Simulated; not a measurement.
## C under a change: tensor shear ε_xy = +0.57 %

Take C in the diamond structure (space group Fd-3m, No. 227; a = 3.5603 Å) as the base. Axes: x, y, z lie along the cube axes.

It is then changed as follows: tensor shear ε_xy = +0.57 % (engineering shear γ = 0.0114); the atoms relax in the strained cell.

All numbers come from Kohn–Sham DFT with the r2SCAN functional, run with PAW and 500 eV plane waves, spin-orbit coupling left out. Γ-centred 16×16×16 mesh, Fermi–Dirac width 0.05 eV.

* **Volume per atom**: 5.64 Å³ (base 5.64 Å³)
* **Space group**: Imma (No. 74) (base Fd-3m (No. 227))
* **Shortest interatomic distance**: 153.6 pm (base 154.2 pm)
* **Energy relative to the base (free energy F)**: +1.3 meV/atom
* **Band gap**: 4.34 eV (base 4.36 eV)
* **Gap character**: indirect, Γ → Γ–X (75 % along)
* **Smallest direct gap**: 5.71 eV (base 5.90 eV)
* **Valence-band top at Γ (three highest levels, from the VBM)**: 0.00, -0.01, -0.02 eV (base 0.00, 0.00, 0.00 eV)
* **Valley order (the lowest conduction-band minima on the path, energy above the VBM, named in the base's zone)**: a point along [001], about 1.3 Å⁻¹ from Γ 4.34 eV; a point along [100], about 1.2 Å⁻¹ from Γ 4.37 eV; Γ 5.71 eV (base a point along ⟨100⟩, about 1.3 Å⁻¹ from Γ 4.36 eV). The band path was sampled more coarsely in the strained cell than in the base, so valley shifts and splittings of a few hundredths of an eV, and the small change of the gap, are not firmly resolved
* **Stress (xx, yy, zz, yz, xz, xy; compression positive)**: (0.10, 0.10, 0.01, 0.00, 0.00, -6.69) GPa

Final structure:

```xyz
2
Lattice="0.0101 1.7801 1.7801 1.7801 0.0101 1.7801 1.7903 1.7903 0.0000" Properties=species:S:1:pos:R:3 pbc="T T T"
C      0.0000     0.0000     0.0003
C      0.8951     0.8951     0.8897
```

Whether these cells are dynamically stable was not tested. k-point labels follow each cell's own Brillouin zone.
